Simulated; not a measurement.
Subject: the energy of configuration A over configuration B. The value is E(A) − E(B).

Cell A: a sheet of composition Ge2 built on Ge (diamond, Fd-3m) (111), with 1 atoms on that crystal's sites, 2 atoms, hexagonal cell of 4.07 Å (14.4 Å²), symmetry P6/mmm, 0.0 Å thick under 16 Å of vacuum, in-plane vectors held at the crystal's; planes from bottom to top: Ge2, all atoms in one plane; spin state with PBE: run without spin, k-point mesh 8×8×1.
```
CELL_PARAMETERS angstrom
      4.07419     0.00000     0.00000
     -2.03709     3.52835     0.00000
      0.00000     0.00000    16.00000
ATOMIC_POSITIONS crystal
  Ge 0.33333 0.66667 0.50000
  Ge 0.66667 0.33333 0.50000
```

Cell B: a sheet of composition Ge2 laid out as a (111) plane of Ge (diamond, Fd-3m), 2 atoms, hexagonal cell of 4.07 Å (14.4 Å²), symmetry P-3m1, 0.7 Å thick under 16 Å of vacuum, in-plane vectors held at the crystal's; planes from bottom to top: Ge × 2; all atoms within 0.5 Å of the crystal's sites, so no reconstruction, which faces of such crystals often take at lower energy; a model cell; spin state with PBE: run without spin, k-point mesh 8×8×1.
```xyz
2
Lattice="4.0742 0.0000 0.0000 -2.0371 3.5284 0.0000 0.0000 0.0000 16.6924" Properties=species:S:1:pos:R:3 pbc="T T T"
Ge     0.0000     2.3522     8.6808
Ge     2.0371     1.1761     8.0116
```

Plane-wave PAW calculations with the program, its PAW set soft_1, cutoff 420 eV, 500 eV for r2SCAN. The structures are at rest with PBE, within the held lattices; other levels are single points on them. Neutral cells; Fermi-Dirac smearing of at most 0.05 eV in the solids, energies taken to zero width. The lattices are those relaxed with PBE or held as stated, so at other levels the solids can be strained, which adds to the spread. A dispersion term (D3(BJ), or D4 for r2SCAN) was computed beside these levels and is taken off wherever the name lacks it. Static lattices, no vibrational contributions. Cell A has symmetry P6/mmm and got no random move, so less symmetric positions, which may lie lower, weren't tried. Cell B has symmetry P-3m1 and got no random move, so less symmetric positions, which may lie lower, weren't tried.

What value does r2SCAN give?

0.16 eV for A less B, so B lies lower.

How does the value move with the functional?


```tsv
Method	value (eV)	less r2SCAN
PBE	0.25	0.09
```

The levels span 0.09 eV, from r2SCAN (0.16) to PBE (0.25).
